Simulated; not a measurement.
The parent structure is KNbO₃ (space group P4mm, No. 99; a = 3.975 Å, c = 4.108 Å).

All numbers come from r2SCAN (PAW, no SOC).

Carriers are added at fixed cell with a uniform background; the Fermi–Dirac width is that of 300 K.

One change was made to it. Results:

The gap character is indirect, A → Γ; the Fermi level relative to the doped band's edge (positive inside the band; to 0.05 eV) comes out as +0.90 eV; the gap between the host's bands grows by 0.45 eV, from 2.00 eV to 2.45 eV.

Question: Which of these changes matches the shifts?
A) electrons 7.0×10^21 cm⁻³
B) holes 7.0×10^21 cm⁻³
C) holes 2.0×10^21 cm⁻³
D) electrons 1.0×10^22 cm⁻³

Answer: D, electrons 1.0×10^22 cm⁻³. For comparison, the gap between the host's bands in the other runs: holes 2.0×10^21 cm⁻³ gives 2.13 eV; electrons 7.0×10^21 cm⁻³ gives 2.29 eV; holes 7.0×10^21 cm⁻³ gives 2.30 eV.

Charged cell with a jellium background: band edges are those of the host's band count, energies are not comparable with the neutral cell, and many-body gap narrowing is missing. Whether these cells are dynamically stable was not tested. This is not the structure that KNbO3 has at room temperature and ambient pressure. Labels are those of the standard path for the cell's own space group.
